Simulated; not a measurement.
**PtSe2: response to strain**

Start from PtSe2 in the CdI2 type structure (space group P-3m1, No. 164; layered; relaxed with 0.1 eV smearing).

```
CELL_PARAMETERS angstrom
      3.73853     0.00000     0.00000
     -1.86927     3.23766     0.00000
      0.00000     0.00000     4.63504
ATOMIC_POSITIONS crystal
  Pt 0.00000 0.00000 0.00000
  Se 0.33333 0.66667 0.27201
  Se 0.66667 0.33333 0.72799
```

Cartesian axes are those of the cell as printed.

Strains are applied to the cell and any free atomic positions relax.

Level of theory: PBEsol-D3(BJ)/PAW, spin-orbit coupling left out.

Notes on the quantities. energy relative to the base: free energy F; pressure: mean of the normal stresses, compression positive.

```
variant                         energy relative to the base  volume per atom  pressure
------------------------------  ---------------------------  ---------------  --------
base                                             0 meV/atom         18.70 Å³   0.0 GPa
uniaxial strain ε_xx = −1.50 %                +2.9 meV/atom         18.42 Å³   1.8 GPa
uniaxial strain ε_xx = −1.00 %                +1.3 meV/atom         18.51 Å³   1.2 GPa
uniaxial strain ε_xx = −0.50 %                +0.3 meV/atom         18.61 Å³   0.6 GPa
uniaxial strain ε_xx = +0.50 %                +0.3 meV/atom         18.79 Å³  -0.6 GPa
uniaxial strain ε_xx = +1.00 %                +1.3 meV/atom         18.89 Å³  -1.1 GPa
uniaxial strain ε_xx = +1.50 %                +2.8 meV/atom         18.98 Å³  -1.7 GPa
uniaxial strain ε_xx = +2.00 %                            ?         19.08 Å³         ?
```

Question: What belongs in the blanks?

Answer: 
- uniaxial strain ε_xx = +2.00 %, energy relative to the base: +4.9 meV/atom
- uniaxial strain ε_xx = +2.00 %, pressure: -2.2 GPa

Whether these cells are dynamically stable was not tested. All final runs are without spin polarisation.
